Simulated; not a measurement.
Levels about the gap of amorphous Ti₂₀O₄₃Al₂ (65 atoms in a cell of 792 Å³, 3.56 g/cm³; zone centre alone, so wide bands show as single levels with stretches between that a denser mesh fills), at the geometry that PBE relaxed, where it gives 3.1 GPa on a denser mesh. The participation number counts the atoms over which a state spreads; weights are charges in smoothed Voronoi cells. The levels come from a single point, so bond lengths are those of that geometry. Method of the levels: PBE, scalar-relativistic without spin-orbit coupling. Sampling: the zone centre alone; Fermi-Dirac width 0.02 eV; no spin polarisation. At PBE the levels at both edges of the gap spread over several atoms; none sits on a single atom.

Preparation: random packing, a CHGNet melt and quench, and a DFT relaxation. O atoms were pushed apart under 1.9 Å during the dynamics, to hinder bonds among them. The hot cell started wider than the set density and was brought back towards it in steps. It is the lowest in DFT energy of 2 quenches. It is a model cell: composition and starting density were chosen by hand, and all elements were melted together. No dispersion term was used. Its density started from a set value of 3.56 and ended at 3.56 g/cm³. The quench (nominally 300 K/ps over its main leg) was far faster than any real one, so the model tends to hold more defects than a real film. Values belong to this one cell and scatter from quench to quench. The volume was held where the preparation left it and the shape relaxed, at a PBE pressure of 3.1 GPa. Stress components on the final sampling reach 3.1 GPa. On a 2×2×2 Γ-centred mesh force components of up to 0.15 eV/Å stay, since the relaxation ran on the zone centre alone.

| E - E(highest filled), eV | filling | participation number | largest on | weight O | weight Ti | weight Al |
|---|---|---|---|---|---|---|
| -0.36 | filled | 28.2 | O, 3 neighbours | 0.93 | 0.06 | 0.00 |
| -0.30 | filled | 26.8 | O, 3 neighbours | 0.92 | 0.07 | 0.00 |
| -0.25 | filled | 19.3 | O, 3 neighbours | 0.94 | 0.06 | 0.00 |
| -0.18 | filled | 17.0 | O, 2 neighbours | 0.93 | 0.07 | 0.00 |
| -0.15 | filled | 11.8 | O, 3 neighbours | 0.94 | 0.06 | 0.00 |
| -0.03 | filled | 14.2 | O, 3 neighbours | 0.92 | 0.08 | 0.00 |
| 0.00 | filled | 12.6 | O, 3 neighbours | 0.92 | 0.08 | 0.00 |
| 2.69 | empty | 9.0 | Ti, 7 neighbours | 0.20 | 0.79 | 0.00 |
| 2.71 | empty | 16.5 | Ti, 6 neighbours | 0.20 | 0.79 | 0.00 |
| 2.81 | empty | 13.5 | Ti, 7 neighbours | 0.18 | 0.82 | 0.00 |
| 2.89 | empty | 10.7 | Ti, 7 neighbours | 0.20 | 0.80 | 0.00 |
| 2.92 | empty | 12.0 | Ti, 6 neighbours | 0.19 | 0.80 | 0.00 |
| 2.98 | empty | 22.3 | Ti, 6 neighbours | 0.19 | 0.81 | 0.00 |
| 3.02 | empty | 16.3 | Ti, 6 neighbours | 0.18 | 0.82 | 0.00 |

The least spread among these is the empty level at +2.69 eV, shared by several atoms; its largest part is on a Ti atom, which has 7 neighbours (O 1.89 Å, O 1.94 Å, O 2.00 Å, O 2.05 Å, O 2.10 Å, O 2.24 Å, O 2.24 Å).
